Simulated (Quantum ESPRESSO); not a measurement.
A user runs Quantum ESPRESSO on BaMg7 (P-6m2, 8 atoms in the cell) and asks whether the run is sound. The aim is a self-consistent single point with DFT, PBEsol, plane waves, GBRV 1.5 ultrasoft (PBESOL) pseudopotentials.

Cell that was meant: a = 6.9429 Å, b = 6.9429 Å, c = 5.3046 Å, α = 90.00°, β = 90.00°, γ = 120.00°.

Part of the input:

```fortran
Mg    0.1801750000    0.8198250000    0.0000000000
Mg    0.6396500000    0.8198250000    0.0000000000
Mg    0.6666666667    0.3333333333    0.0000000000
K_POINTS {gamma}
CELL_PARAMETERS {bohr}
  13.1201230424     0.0000000000     0.0000000000
  -6.5600615212    11.3623598555     0.0000000000
```

The program printed (abridged):

```
     gamma-point specific algorithms are used
     Message from routine setup:
   [... lines left out ...]

     number of k points=     1  Fermi-Dirac smearing, width (Ry)=  0.0100
                       cart. coord. in units 2pi/alat
        k(    1) = (   0.0000000   0.0000000   0.0000000), wk =   2.0000000

     Dense  grid:    35738 G-vectors     FFT dimensions: (  60,  60,  45)

     Smooth grid:    25560 G-vectors     FFT dimensions: (  54,  54,  45)

     Initial potential from superposition of free atoms

     starting charge      77.8846, renormalised to      80.0000

     negative rho (up, down):  9.947E-02 0.000E+00
     Self-consistent Calculation

     iteration #  1     ecut=    40.00 Ry     beta= 0.30

     negative rho (up, down):  9.564E-02 0.000E+00

     total energy              =    -945.96201321 Ry
     estimated scf accuracy    <       0.98963166 Ry

     iteration #  2     ecut=    40.00 Ry     beta= 0.30

     negative rho (up, down):  9.118E-02 0.000E+00

     total energy              =    -945.88321026 Ry
     estimated scf accuracy    <       0.25534010 Ry

     iteration #  3     ecut=    40.00 Ry     beta= 0.30

     negative rho (up, down):  8.912E-02 0.000E+00

     total energy              =    -945.89832184 Ry
     estimated scf accuracy    <       0.02422355 Ry

   [... 8 blocks of this kind left out ...]

     iteration # 12     ecut=    40.00 Ry     beta= 0.30

     negative rho (up, down):  8.849E-02 0.000E+00

     total energy              =    -945.90043414 Ry
     estimated scf accuracy    <          1.2E-10 Ry

     iteration # 13     ecut=    40.00 Ry     beta= 0.30

     negative rho (up, down):  8.849E-02 0.000E+00
     End of self-consistent calculation

     the Fermi energy is     4.9556 ev

!    total energy              =    -945.90043414 Ry
     estimated scf accuracy    <          1.2E-11 Ry
     smearing contrib. (-TS)   =      -0.01424534 Ry
     internal energy E=F+TS    =    -945.88618880 Ry

     convergence has been achieved in  13 iterations

     negative rho (up, down):  8.849E-02 0.000E+00

     Forces acting on atoms (cartesian axes, Ry/au):

     atom    1 type  1   force =     0.00000000    0.00000000    0.00000000
     atom    2 type  2   force =    -0.00585439   -0.00338003    0.00000000
     atom    3 type  2   force =     0.00000000    0.00676007   -0.00000000
     atom    4 type  2   force =     0.00585439   -0.00338003    0.00000000
   [... lines left out ...]
     Total force =     0.032392     Total SCF correction =     0.000010
   [... lines left out ...]

     negative rho (up, down):  8.849E-02 0.000E+00
          total   stress  (Ry/bohr**3)                   (kbar)     P=        4.30
   0.00023552  -0.00000000   0.00000000           34.65       -0.00        0.00
  -0.00000000   0.00023552   0.00000000           -0.00       34.65        0.00
   0.00000000   0.00000000  -0.00038331            0.00        0.00      -56.39

   JOB DONE.
```

Question: Is anything amiss in this input, and did it matter?

Answer: The run is not sound. The fault is a single k-point for a small metallic cell. One k-point cannot sample the Fermi surface of a small cell. To fix it, use a converged k-point mesh. The run converged in 13 iterations without an error; against the sound input the free energy rises by 77.5 meV/atom, the pressure goes from -0.68 to 0.43 GPa and the largest force goes from 0.026 to 0.448 eV/Å.

The sound input it was made from differs as follows (other fixes are possible):
```diff
-K_POINTS {gamma}
+K_POINTS {automatic}
+3 3 4  0 0 0
```

With that input, the run converged in 14 iterations: free energy E − TS -12870.2507 eV; Fermi level (on the code's own zero) 5.42 eV; pressure -0.68 GPa; largest force (vector length) 0.026 eV/Å (DFT, PBEsol, plane waves, GBRV 1.5 ultrasoft (PBESOL) pseudopotentials).

On the sound input: the starting cell comes from a database of computed structures (which also holds hypothetical and non-ambient phases and stackings), without a prior relaxation at this level.
